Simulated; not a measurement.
Base system: K in the bcc (W type) structure (space group Im-3m, No. 229; a = 5.2881 Å; relaxed with 0.1 eV smearing). Axes: x, y, z lie along the cube axes.

The values are results of PBE, no SOC, not measurements.

Now apply this change: tensor shear ε_xy = +1.43 % (engineering shear γ = 0.0286), atoms relaxed at fixed cell.

### Question
Predict the new energy relative to the base.

### Answer
The energy grows by 0.5 meV/atom.

### Question
Predict the new stress.

### Answer
The stress (xx, yy, zz, yz, xz, xy; compression positive) amounts to (0.0, 0.0, 0.0, 0.0, 0.0, -0.1) GPa.

The cells carry an imposed strain or load. No phonon test of stability was made.
